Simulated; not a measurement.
Start of a relaxation of (MgS)3/(MgSe)12 zinc blende (111) superlattice on MgSe (MgS and MgSe held in this type, which need not be the stable form):

```yaml
crystal:
  lattice:
    - [4.23909, 0.00000, 0.00000]
    - [-2.11954, 3.67116, 0.00000]
    - [0.00000, 0.00000, 51.03528]
  atoms:
    - { symbol: Mg, position: [0.00000, 0.00000, 0.00000] }
    - { symbol: S, position: [0.00000, 0.00000, 0.04654] }
    - { symbol: Mg, position: [0.33333, 0.66667, 0.06205] }
    - { symbol: S, position: [0.33333, 0.66667, 0.10860] }
    - { symbol: Mg, position: [0.66667, 0.33333, 0.12411] }
    - { symbol: S, position: [0.66667, 0.33333, 0.17065] }
    - { symbol: Mg, position: [0.00000, 0.00000, 0.18616] }
    - { symbol: Se, position: [0.00000, 0.00000, 0.23703] }
    - { symbol: Mg, position: [0.33333, 0.66667, 0.25398] }
    - { symbol: Se, position: [0.33333, 0.66667, 0.30485] }
    - { symbol: Mg, position: [0.66667, 0.33333, 0.32180] }
    - { symbol: Se, position: [0.66667, 0.33333, 0.37267] }
    - { symbol: Mg, position: [0.00000, 0.00000, 0.38962] }
    - { symbol: Se, position: [0.00000, 0.00000, 0.44049] }
    - { symbol: Mg, position: [0.33333, 0.66667, 0.45744] }
    - { symbol: Se, position: [0.33333, 0.66667, 0.50831] }
    - { symbol: Mg, position: [0.66667, 0.33333, 0.52526] }
    - { symbol: Se, position: [0.66667, 0.33333, 0.57613] }
    - { symbol: Mg, position: [0.00000, 0.00000, 0.59308] }
    - { symbol: Se, position: [0.00000, 0.00000, 0.64395] }
    - { symbol: Mg, position: [0.33333, 0.66667, 0.66090] }
    - { symbol: Se, position: [0.33333, 0.66667, 0.71177] }
    - { symbol: Mg, position: [0.66667, 0.33333, 0.72872] }
    - { symbol: Se, position: [0.66667, 0.33333, 0.77959] }
    - { symbol: Mg, position: [0.00000, 0.00000, 0.79654] }
    - { symbol: Se, position: [0.00000, 0.00000, 0.84741] }
    - { symbol: Mg, position: [0.33333, 0.66667, 0.86436] }
    - { symbol: Se, position: [0.33333, 0.66667, 0.91523] }
    - { symbol: Mg, position: [0.66667, 0.33333, 0.93218] }
    - { symbol: Se, position: [0.66667, 0.33333, 0.98305] }
```

Method: PBE (plane waves to 420 eV, PAW). No spin–orbit coupling. Its k-point mesh 9×9×1, Fermi–Dirac width 0.01 eV.

Held fixed: cell quantities a, b, angles; free forces relaxed under 0.02 eV/Å.

Task: What does it relax into, and how much energy is released?

Result: The energy falls by 0.097 eV, and the end has space group P3m1, which the start had and the run cannot lower.

```yaml
crystal:
  lattice:
    - [4.23909, 0.00000, 0.00000]
    - [-2.11954, 3.67116, 0.00000]
    - [0.00000, 0.00000, 51.04335]
  atoms:
    - { symbol: Mg, position: [0.00000, 0.00000, 0.99980] }
    - { symbol: S, position: [0.00000, 0.00000, 0.04811] }
    - { symbol: Mg, position: [0.33333, 0.66667, 0.06196] }
    - { symbol: S, position: [0.33333, 0.66667, 0.11022] }
    - { symbol: Mg, position: [0.66667, 0.33333, 0.12406] }
    - { symbol: S, position: [0.66667, 0.33333, 0.17233] }
    - { symbol: Mg, position: [0.00000, 0.00000, 0.18611] }
    - { symbol: Se, position: [0.00000, 0.00000, 0.23690] }
    - { symbol: Mg, position: [0.33333, 0.66667, 0.25380] }
    - { symbol: Se, position: [0.33333, 0.66667, 0.30466] }
    - { symbol: Mg, position: [0.66667, 0.33333, 0.32159] }
    - { symbol: Se, position: [0.66667, 0.33333, 0.37246] }
    - { symbol: Mg, position: [0.00000, 0.00000, 0.38941] }
    - { symbol: Se, position: [0.00000, 0.00000, 0.44027] }
    - { symbol: Mg, position: [0.33333, 0.66667, 0.45723] }
    - { symbol: Se, position: [0.33333, 0.66667, 0.50810] }
    - { symbol: Mg, position: [0.66667, 0.33333, 0.52506] }
    - { symbol: Se, position: [0.66667, 0.33333, 0.57593] }
    - { symbol: Mg, position: [0.00000, 0.00000, 0.59290] }
    - { symbol: Se, position: [0.00000, 0.00000, 0.64377] }
    - { symbol: Mg, position: [0.33333, 0.66667, 0.66073] }
    - { symbol: Se, position: [0.33333, 0.66667, 0.71160] }
    - { symbol: Mg, position: [0.66667, 0.33333, 0.72855] }
    - { symbol: Se, position: [0.66667, 0.33333, 0.77942] }
    - { symbol: Mg, position: [0.00000, 0.00000, 0.79637] }
    - { symbol: Se, position: [0.00000, 0.00000, 0.84723] }
    - { symbol: Mg, position: [0.33333, 0.66667, 0.86417] }
    - { symbol: Se, position: [0.33333, 0.66667, 0.91503] }
    - { symbol: Mg, position: [0.66667, 0.33333, 0.93193] }
    - { symbol: Se, position: [0.66667, 0.33333, 0.98278] }
```
